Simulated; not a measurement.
**N on the 1x1 (0001) surface of hexagonal WC (cut with top plane W), one in a 3x3 cell, started at the site 'hollow W-W-W'**

Host crystal: hexagonal WC, a metal or without a clear band gap (PBE).

All values below come from PBE (plane waves to 420 eV, PAW).

Set-up: 64 atoms, 8.4 Å thick at the start under the adsorbate (thin: gaps and levels are the slab's own); mesh 4x4x1; 0.1 eV smearing; dipole correction on; 27 atoms held, the rest relaxed; symmetry of the start imposed; no spin, no spin-orbit, no U, no dispersion correction. At the end it is bonded to 3 W. In PBE it is, or lies within 0.03 eV of, the lowest of the starts that converged.

```
Item                                                                                                                   Result
--------------------------------------------------------------------------------------  -------------------------------------
adsorption energy against ½ N2(g)                                                                                    -0.92 eV
work function of the top face                                                                                         5.03 eV
change of the work function                                                                                           0.13 eV
change of the step from the bottom to the top vacuum level, against the clean slab                                    0.13 eV
energy released by relaxation                                                                                         1.87 eV
height of the binding atom over the mean of the host atoms within 0.3 Å of the top one                                1.221 Å
nearest host atoms of the binding atom                                                  W at 2.03 Å, W at 2.03 Å, W at 2.03 Å
largest move of a host atom                                                                                            0.08 Å
cost                                                                                           around 19 core-minutes (rough)
```

A negative adsorption energy means that the adsorbate is more stable on the surface than in its reference.
